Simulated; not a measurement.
## Effect of Li interstitial (started 2.55 Å from the nearest host atom), symmetric start on CdS

The reference is an 8-atom supercell of CdS in the zinc blende structure (space group F-43m, No. 216; a = 5.878 Å) at its relaxed geometry.

Now apply this change: a neutral Li interstitial (started 2.55 Å from the nearest host atom), symmetric start, atoms relaxed at fixed cell.

The values are results of r2SCAN (PAW; 500 eV plane waves; no spin-orbit coupling), not measurements. k-mesh 4×4×4 (Γ-centred); smearing 0.01 eV (Fermi–Dirac).

- Pressure = 4.7 GPa (base 0.0 GPa)
- Largest displacement of a host atom from its site in the perfect cell = 0.04 Å
- Final site of the added atom = 4 S at 2.50 Å (tetrahedral)

Final structure:

```xyz
9
Lattice="-5.8778 0.0000 0.0000 0.0000 0.0000 5.8778 0.0000 5.8778 0.0000" Properties=species:S:1:pos:R:3 pbc="T T T"
S     -1.4447     4.3836     4.4331
S     -4.4331     1.4942     4.4331
S     -4.4331     4.3836     1.4447
S     -1.4447     1.4942     1.4447
Cd     0.0000     0.0000     0.0000
Cd    -2.9389     2.9389     0.0000
Cd    -2.9389     0.0000     2.9389
Cd     0.0000     2.9389     2.9389
Li     0.0000     2.9389     0.0000
```

Cost of the whole job for the changed cell (relaxation, final SCF and bands): about 5 core-minutes (a rough figure).

Other magnetic orders, which the real material may have, were not ruled out. The cell is small, so the values are those of an ordered compound at a high defect concentration; dilute-limit values will differ. A case with no gap was solved on a k-mesh chosen for an insulator, which is coarse for it. The defect started on the symmetric site and kept its symmetry, so it may sit on a saddle. Starting moments died away, wholly or in part, for Li interstitial (started 2.55 Å from the nearest host atom); another magnetic solution may exist. The defect cell is spin-polarised and ends with 0.0 μB.
